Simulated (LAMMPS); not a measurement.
MD of MoS2 (2H) at zero pressure, 672 atoms, as a crystal; each row is its own run.

Computed with classical MD, pair style rebomos, file MoS.rebomos, run in LAMMPS.

```
T (K)  volume (Å³/atom)
-----  ----------------
200              17.721
300              17.764
1200             18.339
```

Task: Fit a straight line, y = a + b x, to these rows (x is the first column, y the second) and predict the run at x = 900.

Result: Least squares gives a = 17.586 and b = 0.0006263. At x = 900 the fit predicts 18.150 Å³/atom. The run itself gave 18.130 ± 0.007 Å³/atom, so the fit is 0.11 % high.

Caution (rows 900; 1200): a run this short can hold a crystal over, or a liquid under, the potential's own melting point, which these runs don't give.
